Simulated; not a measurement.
Data:

Host crystal: monolayer 1H WS2, with a band gap (PBE, scalar-relativistic without spin-orbit coupling).

End structure of Co on monolayer 1H WS2, one in a 3x3 cell, started at the site 'over W at depth 1.6 Å':

```yaml
crystal:
  lattice:
    - [9.56220, 0.00000, 0.00000]
    - [-4.78110, 8.28111, 0.00000]
    - [0.00000, 0.00000, 22.50000]
  atoms:
    - { symbol: W, position: [0.10877, 0.22107, 0.49978] }
    - { symbol: W, position: [0.10721, 0.55554, 0.50001] }
    - { symbol: W, position: [0.10980, 0.89027, 0.50022] }
    - { symbol: W, position: [0.44465, 0.22472, 0.50002] }
    - { symbol: W, position: [0.44444, 0.55556, 0.50000] }
    - { symbol: W, position: [0.44294, 0.88957, 0.50012] }
    - { symbol: W, position: [0.77639, 0.22494, 0.50002] }
    - { symbol: W, position: [0.77676, 0.55732, 0.50043] }
    - { symbol: W, position: [0.77682, 0.89029, 0.50021] }
    - { symbol: S, position: [0.22724, 0.10947, 0.57273] }
    - { symbol: S, position: [0.22415, 0.45232, 0.57260] }
    - { symbol: S, position: [0.22037, 0.77832, 0.56971] }
    - { symbol: S, position: [0.55431, 0.11235, 0.56978] }
    - { symbol: S, position: [0.55479, 0.44569, 0.57023] }
    - { symbol: S, position: [0.55424, 0.77833, 0.56969] }
    - { symbol: S, position: [0.87864, 0.10969, 0.57275] }
    - { symbol: S, position: [0.88704, 0.44578, 0.57026] }
    - { symbol: S, position: [0.88821, 0.78015, 0.57022] }
    - { symbol: S, position: [0.22113, 0.11309, 0.43050] }
    - { symbol: S, position: [0.21987, 0.44366, 0.43100] }
    - { symbol: S, position: [0.22081, 0.77862, 0.43024] }
    - { symbol: S, position: [0.55402, 0.11173, 0.43007] }
    - { symbol: S, position: [0.55532, 0.44638, 0.43007] }
    - { symbol: S, position: [0.55413, 0.77868, 0.43024] }
    - { symbol: S, position: [0.88829, 0.11321, 0.43055] }
    - { symbol: S, position: [0.88722, 0.44643, 0.43006] }
    - { symbol: S, position: [0.88788, 0.77954, 0.43032] }
    - { symbol: Co, position: [0.10715, 0.21746, 0.61357] }
```

Model: 28-atom slab, 2x2x1 mesh, Fermi-Dirac 0.01 eV, dipole correction, 1 atoms held, the rest relaxed; no symmetry held; spin-polarised, ending with about 1.0 μB a cell; orders that need a larger cell were not tried, no spin-orbit, no U, no dispersion correction. At the end it is bonded to 3 S + W. In PBE it is, or lies within 0.03 eV of, the lowest of the starts that converged.

A negative adsorption energy means that the adsorbate is more stable on the surface than in its reference.

Question: What change of the step from the bottom to the top vacuum level, against the clean slab does the program with PBE give?

Answer: -0.48 eV

Question: What adsorption energy against an atom of hcp Co, ferromagnetic does PBE give?

Answer: 2.64 eV
